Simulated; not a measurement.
# A computed series for Al2Cu: response to strain

The parent structure is Al₂Cu (space group I4/mcm, No. 140; a = 6.060 Å, c = 4.875 Å). Axes: x, y, z lie along a, b, c of the conventional cell.

Strains are applied to the cell and any free atomic positions relax.

Levels (PAW): PBE (420 eV, no spin-orbit coupling); PBEsol (420 eV, no spin-orbit coupling).

The base cell above is that of PBE; each level relaxes its own structures.

Notes on the quantities. energy relative to the base: free energy F.

| case | energy relative to the base, PBE | energy relative to the base, PBEsol |
|---|---|---|
| isotropic strain +0.49 % | +1.0 meV/atom | +1.0 meV/atom |
| uniaxial strain ε_zz = −1.22 % | +1.2 meV/atom | +1.3 meV/atom |
| strain tensor (xx, yy, zz, yz, xz, xy) = (+0.54, +1.00, −0.70, −2.02, +0.17, +0.13) % | +3.2 meV/atom | +3.2 meV/atom |

The two levels differ by at most 0.1 meV/atom. They put the cases in the same order.

Without a gap, meshes like the base's 12×12×12 leave anisotropic stresses uncertain by several tenths of a GPa, and small strain energies with them. Whether these cells are dynamically stable was not tested. All final runs are without spin polarisation.
